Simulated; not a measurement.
Consider Sc-vacancy pair (Sc on one host Zr site, one O site vacant) in cubic BaZrO3, charge state +1. The step: a nearby O atom hops onto the vacant site (Sc-vacancy distance between ideal sites 2.11 → 4.73 Å); the atom moves 2.50 Å along (0.42, 0.41, 0.00) of the unit cell; the moving atom starts with neighbours Ba at 2.72; Zr at 2.09, Zr at 2.21 Å and ends with Sc at 2.19; Zr at 2.08 Å. A PBE band (plane-wave PAW, the Γ point alone, 60 host sites, 72 SCF runs with any check of the saddle's order, static, no finite-size correction) gives a forward barrier of 0.79 eV. The saddle point's order was not checked. The charge state is imposed; whether it is stable for some Fermi level was not computed. Forms of the defect that were not tried may lie lower. The order of the sites in energy changes with the mesh.

Single points at the band's start and saddle point can refine it. Rough cost of one point, in units of the band's mean SCF on the same machine:

```tsv
Level	Cost of one point
PBE, a 2×2×2 k-point mesh shifted by half a step	about 8
r2SCAN at 500 eV, the Γ point alone	about 3
```

Problem. Which of these move the barrier by more than 0.1 eV, and how far does each move it?

Solution. Not one does. PBE, a 2×2×2 k-point mesh shifted by half a step: +0.02 eV; r2SCAN at 500 eV, the Γ point alone: +0.04 eV. Each functional is compared with PBE at the same k-points.

The program is an electronic-structure code.
